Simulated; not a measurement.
C_O in HfSiO4 (I4_1/amd) (start: the O site; 96-site cell, 2×2×2 shifted sampling). Level of theory: PBE, PAW (plane waves to 420 eV). Total energies of the localised charge states, counted from that of charge 0, and their image corrections (point charge with alignment); the host's valence-band maximum lies at 9.628 eV on the cells' energy zero and its gap is 5.31 eV.

| charge | moment (μB) | E − E(first) (eV) | correction (eV) |
|---|---|---|---|
| 0 | 2.0 | 0.000 | 0.000 |
| −1 | 1.0 | 11.785 | 0.136 |
| −2 | not spin-polarised | 24.216 | 0.534 |

Task: Derive the transition levels above the valence-band maximum and say which of them are thermodynamic.

Result: A level is the Fermi energy at which two charges have equal formation energy: ε(q/q′) = [E(q′) + corr(q′) − E(q) − corr(q)] / (q − q′) − E_VBM.
ε(0/−1) = [(11.785 + 0.136) − (0.000 + 0.000)] / 1 − 9.628 = 2.29 eV
ε(−1/−2) = [(24.216 + 0.534) − (11.785 + 0.136)] / 1 − 9.628 = 3.20 eV
Thermodynamic levels at least 0.1 eV inside the gap: (0/−1) at 2.29 eV; (−1/−2) at 3.20 eV. They hold to tenths of an eV in this cell. Charges from 0 to −2 were run; one beyond them could lie lower near a band edge. Flagged in the runs: a host whose relaxation on this sampling wasn't shown to rest, a strain field that reaches the edge of the cell.
